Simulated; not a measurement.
Base system: CaO in the rock salt structure (space group Fm-3m, No. 225; a = 4.767 Å).

The change: the cell is scaled by 0.9724 in all directions, atoms relaxed at fixed cell.

Levels (PAW): PBEsol (420 eV, without spin-orbit coupling); r2SCAN (500 eV, no SOC).

The geometry is relaxed with PBEsol.

- PBEsol band gap = 3.48 eV
- PBEsol electron mass = 1.4 mₑ along k, 0.39 mₑ across (at X)
- PBEsol hole mass = 0.33, 2.7, 2.7 mₑ (at Γ)
- PBEsol smallest direct gap = 3.82 eV

Task: How does going to r2SCAN change the band gap, electron mass, hole mass and smallest direct gap?

Result: The band gap goes up by 0.67 eV (3.48 eV → 4.15 eV); the electron mass becomes 1.4 mₑ along k, 0.41 mₑ across (at X) (PBEsol: 1.4 mₑ along k, 0.39 mₑ across (at X)); the hole mass (degenerate bands, along [100]) changes from 0.33, 2.7, 2.7 mₑ (at Γ) to 0.35, 2.8, 2.8 mₑ (at Γ); the smallest direct gap rises by 0.67 eV (3.82 eV → 4.49 eV).

Single points use the geometry relaxed with PBEsol. The cells carry an imposed strain or load. Effective masses come from finite differences of ±0.01 Å⁻¹. Along k means along the line from Γ to the band edge. Stability against distortions was not tested. The base started in Cmce and relaxed to Fm-3m at this level.
